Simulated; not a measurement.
Consider a periodic stack without vacuum, hcp Ti (0 0 1) on silicon (1 1 1) (film strained to the substrate, started from cuts of the bulks and a machine-learned relaxation): substrate slab Si40, film Ti28, surface cells [[0, -2], [2, -2]] and [[-3, -1], [-2, -3]], film strained by -0.5 and -0.5 %, outermost planes Si/Si and Ti/Ti as cut, which need not be the usual terminations and can put a slab off its formula. Its start:

```
CELL_PARAMETERS angstrom
      7.73575     0.00000    -0.01921
      3.86787     6.69935     0.01794
     -1.19666     2.06756    25.33758
ATOMIC_POSITIONS crystal
  Si 0.24121 0.20722 0.03115
  Si 0.78186 0.18738 0.03242
  Si 0.16060 0.56613 0.03397
  Si 0.79568 0.64349 0.03135
  Si 0.27596 0.10254 0.12156
  Si 0.77796 0.10109 0.12234
  Si 0.27103 0.59396 0.12034
  Si 0.77672 0.60112 0.12274
  Si 0.95335 0.75734 0.15428
  Si 0.44832 0.75615 0.14971
  Si 0.95368 0.25673 0.15371
  Si 0.45570 0.25411 0.15397
  Si 0.98473 0.72548 0.24744
  Si 0.48367 0.72515 0.24571
  Si 0.98501 0.22496 0.24722
  Si 0.48503 0.22458 0.24720
  Si 0.66146 0.38170 0.27793
  Si 0.16182 0.38148 0.27816
  Si 0.66117 0.88127 0.27807
  Si 0.16201 0.88166 0.27807
  Si 0.69323 0.35056 0.37147
  Si 0.19307 0.35070 0.37140
  Si 0.69357 0.85130 0.37163
  Si 0.19295 0.85088 0.37153
  Si 0.37009 0.00713 0.40232
  Si 0.87129 0.00745 0.40389
  Si 0.36994 0.50734 0.40227
  Si 0.86972 0.50771 0.40221
  Si 0.40223 0.97578 0.49550
  Si 0.90694 0.97754 0.50013
  Si 0.40181 0.47641 0.49569
  Si 0.89965 0.47856 0.49535
  Si 0.07884 0.63141 0.52746
  Si 0.57721 0.63224 0.52686
  Si 0.08551 0.13991 0.52969
  Si 0.57876 0.13234 0.52707
  Si 0.11393 0.53496 0.61834
  Si 0.56428 0.55606 0.61676
  Si 0.19372 0.17587 0.61540
  Si 0.55872 0.09700 0.61868
  Ti 0.31947 0.61709 0.68676
  Ti 0.89077 0.81673 0.67687
  Ti 0.32268 0.26013 0.69795
  Ti 0.89074 0.45066 0.67441
  Ti 0.09872 0.03064 0.69230
  Ti 0.68179 0.24894 0.68775
  Ti 0.50735 0.84958 0.67493
  Ti 0.17149 0.77298 0.77796
  Ti 0.73506 0.92840 0.77125
  Ti 0.04725 0.49400 0.77136
  Ti 0.62315 0.61010 0.76525
  Ti 0.90926 0.19483 0.78025
  Ti 0.48088 0.33658 0.78702
  Ti 0.34101 0.02442 0.78299
  Ti 0.44532 0.55634 0.86886
  Ti 0.01399 0.71873 0.86665
  Ti 0.30381 0.25600 0.87688
  Ti 0.87001 0.41299 0.86231
  Ti 0.17929 0.97678 0.87171
  Ti 0.73057 0.13756 0.88441
  Ti 0.61833 0.82240 0.87832
  Ti 0.25237 0.71444 0.95694
  Ti 0.84455 0.89241 0.97461
  Ti 0.03016 0.48262 0.95176
  Ti 0.66988 0.49617 0.96203
  Ti 0.03164 0.12700 0.96347
  Ti 0.45992 0.29385 0.97348
  Ti 0.46212 0.92556 0.97283
```

The start was prepared with a machine-learned potential, and the result is one local minimum, with the in-plane cell held and forces under 0.04 eV/Å; the film can end far from its bulk form.

Computed with PBE (plane waves to 420 eV, PAW). No spin–orbit coupling; the runs are not spin-polarised; PBE gaps are too small against experiment. Its k-point mesh 4×4×1, Fermi–Dirac width 0.05 eV.

### Question
Predict the relaxed interface.

### Answer
The interface area comes out as 51.8 Å². The period is 25.63 Å and the gaps between the outermost planes at the two interfaces comes out as 1.47 and 1.47 Å. The Si–Ti contacts across the interfaces within 1.22 times the sum of covalent radii is 32, mean 2.77 Å.
